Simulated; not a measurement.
**Effect of tensor shear ε_xy = −2.07 % on Zr**

Base system: Zr in the hcp (Mg type) structure (space group P6_3/mmc, No. 194; a = 3.230 Å, c = 5.179 Å; relaxed with 0.1 eV smearing). Axes: x lies along a and z along c of the hexagonal cell.

Modification: a pure shear with ε_xy = ε_yx = -0.0207, atoms relaxed at fixed cell.

All numbers come from PBE (plane waves to 420 eV, PAW, scalar-relativistic without spin-orbit coupling). Settings: 21×21×11 k-points, 0.1 eV Fermi–Dirac smearing.

```json
[
 {"quantity": "space group", "base": "P6_3/mmc (No. 194)", "changed": "P2_1/m (No. 11)", "shift": "–"},
 {"quantity": "shortest interatomic distance", "base": "6.030 bohr", "changed": "5.978 bohr", "shift": "-0.052 bohr"},
 {"quantity": "energy relative to the base (free energy F)", "base": "0 meV/atom", "changed": "+4.0 meV/atom", "shift": "+4.0 meV/atom"},
 {"quantity": "band gap", "base": "zero", "changed": "zero", "shift": "–"},
 {"quantity": "largest internal atomic displacement", "base": "–", "changed": "0.047 Å", "shift": "–"},
 {"quantity": "stress (xx, yy, zz, yz, xz, xy; compression positive)", "base": "–", "changed": "(0.0, 0.1, -0.2, 0.0, 0.0, 1.3) GPa", "shift": "–"}
]
```

Final structure:

```yaml
crystal:
  lattice:
    - [3.23041, -0.06687, 0.00000]
    - [-1.67312, 2.83105, 0.00000]
    - [0.00000, 0.00000, 5.17879]
  atoms:
    - { symbol: Zr, position: [0.34768, 0.66648, 0.75000] }
    - { symbol: Zr, position: [0.65232, 0.33352, 0.25000] }
```

Cost of the whole job for the changed cell (relaxation, final SCF and bands): roughly 90 core-seconds.

The cells carry an imposed strain or load. Whether these cells are dynamically stable was not tested. All final runs are without spin polarisation.

The program is a code for electronic structure.
